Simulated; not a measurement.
**A computed series for HfN: response to strain**

The parent structure is HfN in the rock salt structure (space group Fm-3m, No. 225; a = 4.548 Å; relaxed with 0.1 eV smearing). Axes: x, y, z lie along the cube axes.

Strains are applied to the cell and any free atomic positions relax; under stress the whole cell relaxes.

Level of theory: PBE, spin-orbit coupling left out.

Candidates:
(a) tensor shear ε_yz = +3.47 %
(b) uniaxial stress, 5 GPa compression along z
(c) uniaxial strain ε_yy = −4.11 %
(d) isotropic strain +0.90 %
(e) uniaxial stress, 3 GPa tension along x

Notes on the quantities. energy relative to the base: free energy F.

### Question
Order them by energy relative to the base, lowest first.

### Answer
(e) uniaxial stress, 3 GPa tension along x (+0.6 meV/atom), (b) uniaxial stress, 5 GPa compression along z (+1.6 meV/atom), (d) isotropic strain +0.90 % (+6.8 meV/atom), (a) tensor shear ε_yz = +3.47 % (+21 meV/atom), (c) uniaxial strain ε_yy = −4.11 % (+42 meV/atom)

Stability under load was not tested beyond the relaxation. All final runs are without spin polarisation. An odd electron count without spin: HfN.
